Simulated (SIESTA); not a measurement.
**Several settings converged on ScCd (P4mm, 2 atoms in the cell)**

```
ScCd
1.0
    3.54389     0.00000     0.00000
    0.00000     3.54389     0.00000
    0.00000     0.00000     3.54389
Sc Cd
1 1
Direct
  0.50000   0.50000   0.51411
  0.00000   0.00000   0.00000
```

Base method: GGA PBEsol, numerical atomic orbitals TZP, PseudoDojo PBEsol standard norm-conserving potentials (rewritten from UPF to PSML) in SIESTA.

Base settings: XC.functional = GGA; XC.authors = PBEsol; potentials = PseudoDojo PBEsol standard; PAO.BasisSize = TZP; PAO.EnergyShift = 0.01 Ry; MeshCutoff = 400 Ry; kgrid.MonkhorstPack = 4 4 4; OccupationFunction = MP; OccupationMPOrder = 0; ElectronicTemperature = 100 meV.

Core times come from one kind of shared machine, to one figure; runs under 30 s give none.

**Shifted k-point meshes**

Only quantities that move along the ladder and can be compared are tabulated.

```tsv
kgrid.MonkhorstPack	free energy less the last step's (meV/atom)	pressure (GPa)	largest difference of a force vector from the last step's (eV/Å)	core time / last (rough)
2 2 2 shifted by 0.5 0.5 0.5	836.11	-3.56	0.015	–
4 4 4 shifted by 0.5 0.5 0.5	-53.84	-6.55	0.000	–
6 6 6 shifted by 0.5 0.5 0.5	1.98	-6.30	0.001	0.2
8 8 8 shifted by 0.5 0.5 0.5	-1.15	-6.26	0.001	0.3
10 10 10 shifted by 0.5 0.5 0.5	0.08	-6.26	0.000	0.4
12 12 12 shifted by 0.5 0.5 0.5	0.03	-6.27	0.000	0.5
15 15 15 shifted by 0.5 0.5 0.5	0.16	-6.27	0.000	0.7
20 20 20 shifted by 0.5 0.5 0.5	0.00	-6.27	0.000	1
```

Coarsest kgrid.MonkhorstPack that holds the forces within 0.005 eV/Å of the last step, with all finer ones: 4 4 4 shifted by 0.5 0.5 0.5; the step before is off by 0.015 eV/Å.

Coarsest kgrid.MonkhorstPack that holds the free energy within 0.5 meV/atom of the last step, with all finer ones: 10 10 10 shifted by 0.5 0.5 0.5, at about 0.4 of the last step's time; the step before is off by 1.1 meV/atom.

Coarsest kgrid.MonkhorstPack that holds the pressure within 0.2 GPa of the last step, with all finer ones: 6 6 6 shifted by 0.5 0.5 0.5, at about 0.2 of the last step's time; the step before is off by 0.28 GPa.

**The k-point mesh at a smearing width of 0.3 eV**

In this ladder: ElectronicTemperature = 300 meV.

Only quantities that move along the ladder and can be compared are tabulated.

| kgrid.MonkhorstPack | free energy less the last step's (meV/atom) | pressure (GPa) | largest difference of a force vector from the last step's (eV/Å) | core time / last (rough) |
|---|---|---|---|---|
| 3 3 3 | 59.70 | -6.11 | 0.011 | 0.2 |
| 4 4 4 | 55.55 | -6.02 | 0.009 | 0.3 |
| 5 5 5 | -3.37 | -6.24 | 0.004 | – |
| 10 10 10 | -0.05 | -6.25 | 0.000 | 0.4 |
| 15 15 15 | -0.01 | -6.24 | 0.000 | 0.9 |
| 18 18 18 | 0.00 | -6.24 | 0.000 | 1 |

Coarsest kgrid.MonkhorstPack that holds the pressure within 0.2 GPa of the last step, with all finer ones: 5 5 5; the step before is off by 0.22 GPa.

Coarsest kgrid.MonkhorstPack that holds the forces within 0.005 eV/Å of the last step, with all finer ones: 5 5 5; the step before is off by 0.009 eV/Å.

Coarsest kgrid.MonkhorstPack that holds the free energy within 2 meV/atom of the last step, with all finer ones: 10 10 10, at about 0.4 of the last step's time; the step before is off by 3.4 meV/atom.

**The width of Methfessel-Paxton smearing**

In this ladder: kgrid.MonkhorstPack = 7 7 7; OccupationMPOrder = 1.

Narrow widths need finer meshes than wide ones, so the last steps can hold mesh noise.

Only quantities that move along the ladder and can be compared are tabulated; pressure and forces are left out, as mesh noise rules them at narrow widths.

| ElectronicTemperature | free energy less the last step's (meV/atom) |
|---|---|
| 1000 meV | -3.28 |
| 500 meV | -6.01 |
| 300 meV | -2.55 |
| 200 meV | -0.82 |
| 100 meV | 0.00 |

Widest ElectronicTemperature that holds the free energy within 2 meV/atom of the last step, with all finer ones: 200 meV; the step before is off by 2.5 meV/atom.

On the base run: the starting cell comes from a database of computed structures (which also holds hypothetical and non-ambient phases and stackings), without a prior relaxation at this level. Its lattice was rescaled by up to half a per cent. One atom was moved a little off its site on purpose. Values carry the incompleteness of an atom-centred basis. In the base run, with a pressure of about -6 GPa the cell is away from its equilibrium volume at this level. Without a gap this mesh is coarse (it stands for a supercell whose shortest vector is 14 Å).

Left out of this page: 2 runs of the series outside the window shown, repeating another row's setting, or not comparable.
